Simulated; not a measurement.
GaN in the zinc blende type, held in plane at the (110) lattices named and relaxed along the normal at PBE; compressive side. Left out are strains over 5 %, unequal in-plane strains and gaps under 0.1 eV.

Levels used, each named beside its values: PBE (plane waves to 420 eV, PAW); HSE06 (plane waves to 420 eV, PAW). Geometries and values that name no level are of the first. Scalar-relativistic, without spin–orbit coupling; PBE gaps are too small against experiment. HSE06 ran on meshes of its own (6×5×6); its edges and gaps are taken over the mesh and over extra points off it, mostly where PBE has its edges.

| in-plane lattice of | in-plane strain (%) | HSE06 gap (eV) |
|---|---|---|
| SiC | -3.710 | 2.90 |
| AlN | -3.200 | 2.89 |
| GaN -2 % | -2.000 | 2.86 |
| SiC +2 % | -1.780 | 2.86 |
| GaN -1 % | -1.000 | withheld |
| BP | 0 | 2.75 |

### Question
Fit y = a + b x to the rows shown by least squares, with x the second column and y the third, and predict the withheld row.

### Answer
The fit gives a = 2.767 and b = -0.0397, with a root-mean-square miss of 0.015 on the rows shown. At x = -1.000 it predicts 2.81; the run gives 2.82, a miss of -0.01.
